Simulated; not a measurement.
Input and output of a self-consistent single point for GaAgSe2 (I-42d, 8 atoms in the cell) (unnamed code).

Computed with PBE, PAW files (plane waves; the unnamed code).

The change in words: lattice scaled by 0.98. Reference geometry:
```
CELL_PARAMETERS angstrom
     -2.93071     2.93071     5.43454
      2.93071    -2.93071     5.43454
      2.93071     2.93071    -5.43454
ATOMIC_POSITIONS crystal
  Ga 0.25000 0.75000 0.50000
  Ga 0.50000 0.50000 0.00000
  Ag 0.00000 0.00000 0.00000
  Ag 0.75000 0.25000 0.50000
  Se 0.59336 0.62500 0.46836
  Se 0.37500 0.84336 0.96836
  Se 0.15664 0.12500 0.53164
  Se 0.87500 0.40664 0.03164
```

Reference input (self-consistent single point, DFT, PBE, plane waves, PAW files): basis.ecutwfc = 420 eV; kpoints.mp_grid.grid = 3 3 3; hamiltonian.xc = pbe; hamiltonian.pseudopotentials = {kind: paw} (the program's default PAW files); scf.occupations.method = fermi_dirac; scf.occupations.width = 0.02 eV. This run's input differs from it in these lines:

```diff
@@ -2,5 +2,5 @@
   lattice:
-    - [-2.93070800, 2.93070800, 5.43453900]
-    - [2.93070800, -2.93070800, 5.43453900]
-    - [2.93070800, 2.93070800, -5.43453900]
+    - [-2.87209400, 2.87209400, 5.32584800]
+    - [2.87209400, -2.87209400, 5.32584800]
+    - [2.87209400, 2.87209400, -5.32584800]
   atoms:
```

Log, with long lists cut:

```
SCF iter   1: F=—  HF=-44627.166043 eV  |F-HF|=—  |Δ(HF+E_count)|=         —  Δρ=4.92e-2  dr2=2.77e0  ethr=3.10e-3  ⟨swp⟩=5.0  Hψ=1560  notcnv=0
all-band conjugate gradients solve this SCF's bands
preconditioner: auto → Resta (q_TF=auto, 2.588 Å⁻¹)
SCF iter   2: F=—  HF=-44626.442966 eV  |F-HF|=—  |Δ(HF+E_count)|=   7.23e-1  Δρ=2.31e-2  dr2=5.65e-1  ethr=2.16e-3  ⟨swp⟩=2.7  Hψ=874  notcnv=0  defer=41
   [... lines left out ...]
SCF iter   7: F=—  HF=-44626.244185 eV  |F-HF|=—  |Δ(HF+E_count)|=   2.99e-4  Δρ=9.66e-5  dr2=1.36e-5  ethr=1.51e-7  ⟨swp⟩=2.2  Hψ=706  notcnv=0  defer=41
SCF iter   8: F=—  HF=-44626.244245 eV  |F-HF|=—  |Δ(HF+E_count)|=   6.02e-5  Δρ=4.27e-5  dr2=2.70e-6  ethr=1.07e-8  ⟨swp⟩=2.0  Hψ=826  notcnv=0  defer=41
SCF iter   9: F=—  HF=-44626.244249 eV  |F-HF|=—  |Δ(HF+E_count)|=   3.89e-6  Δρ=9.09e-6  dr2=1.60e-7  ethr=2.11e-9  ⟨swp⟩=2.0  Hψ=757  notcnv=0  defer=41
SCF iter  10: F=-44626.244249 eV  HF=-44626.244249 eV  |F-HF|=2.14e-8  |Δ(HF+E_count)|=   4.31e-7  Δρ=2.28e-6  dr2=7.73e-9  ethr=7.81e-11  ⟨swp⟩=10.0  Hψ=2186  notcnv=0
SCF 1 converged in 10 iterations: F = -44626.244249 eV  dr2 = 7.73e-9
Free energy (F): -44626.244249 eV
Internal energy: -44626.244249 eV  (E = F + TS)
E sigma→0 (E₀):  -44626.244249 eV
Fermi energy:    9.880507 eV
--- Forces (eV/Å), atoms counted from 1 ---
  atom   1  Ga    -0.00000000     0.00000000    -0.00000000
  atom   2  Ga     0.00000000     0.00000000    -0.00000000
  atom   3  Ag    -0.00000000     0.00000000    -0.00000000
  atom   4  Ag     0.00000000    -0.00000000    -0.00000000
  atom   5  Se    -0.00000000     0.48660248    -0.00000000
  atom   6  Se     0.48660248     0.00000000     0.00000000
  atom   7  Se    -0.00000000    -0.48660248    -0.00000000
  atom   8  Se    -0.48660248    -0.00000000    -0.00000000
--- Stress (GPa, compression-positive) ---
       12.380721       0.000000       0.000000
        0.000000      12.380721      -0.000000
        0.000000      -0.000000      11.508664
  P = ⅓ Tr σ = 12.0900 GPa (120.900 kbar)
  The stress holds the Pulay correction. Without it, at fixed plane waves, as pw.x and ABINIT print it: P = 12.0421 GPa
```

The run converged in 10 iterations. Against the reference run the free energy rises by 78.3 meV/atom, the pressure goes from 6.49 to 12.09 GPa, the largest force goes from 0.332 to 0.487 eV/Å and the gap on the mesh goes from 0.571 to 0.790 eV.

The starting cell comes from a database of computed structures (which also holds hypothetical and non-ambient phases and stackings), without a prior relaxation at this level. Its lattice was rescaled by a random factor within 2.5 % of one. For this run, on top of that: lattice scaled by 0.98. With a pressure of about 12 GPa the cell is away from its equilibrium volume at this level. The unnamed code's pressure includes its estimate of the finite-basis (Pulay) stress.

Keys are those of the unnamed code.
